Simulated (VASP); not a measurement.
# BaTiO3: transverse stress against strain

BaTiO3 (tetragonal perovskite, P4mm, 12.827 Å³/atom and stress up to 0.23 GPa in the relaxed cell, c along z) under an equal strain ε along x and y, with z held. PBEsol in VASP (plane waves, PAW), 600 eV, 8×8×8 Γ-centred mesh, Gaussian smearing 0.05 eV; ions are relaxed, or left where forces stay under 0.02 eV/Å, within the symmetry of each cell. Stress is positive for a compressed cell.

Here s stands for strain and y for stress zz.

```
strain (%)  stress zz (GPa)
----------  ---------------
-3.00                     ?
-1.50                  2.61
-1.00                  1.58
-0.50                  0.60
0.00                  -0.23
1.00                  -2.02
1.50                  -2.81
```

Question: Using a straight line, estimate the missing y at s = -3.00 from the other rows, showing the fit.

Answer: Means: s -0.083333, y -0.045. About the means, the sum of products is -12.053 and the sum of squares of s is 6.7083; the slope is their ratio. Least squares gives y = -0.195 - 1.7966·s. Residuals (row less fit): 0.110, -0.022, -0.103, -0.035, -0.028, 0.080; standard error 0.089 (degrees of freedom: 4). The slope gives the elastic constant 2C13 = 180 ± 3 GPa (± standard error of the fit, which holds the terms cut off). At the withheld row, y = -0.195 - 1.7966 × (-3.0) = 5.195 GPa. The calculation gives 6.07 GPa, 0.875 GPa above the prediction (9.9 % of the range of y in the table). The row lies outside the fitted rows, so this is an extrapolation. From the scatter of the fitted rows alone, a prediction at this place has a standard error of 0.139 GPa, so the miss is 6.3 times that.

A polynomial of degree 2 through the 11 other runs of the series gives 6.00 there, so most of the miss is curvature that the fit leaves out. Rows are the converged runs of the series near zero and its far end, less any whose ions stayed unrelaxed beside relaxed ones; series whose fitted rows scatter by over a few per cent of the range, as at a crossing or softening among them, aren't shown in this form. Most that stay on the fit to the last digits aren't either.
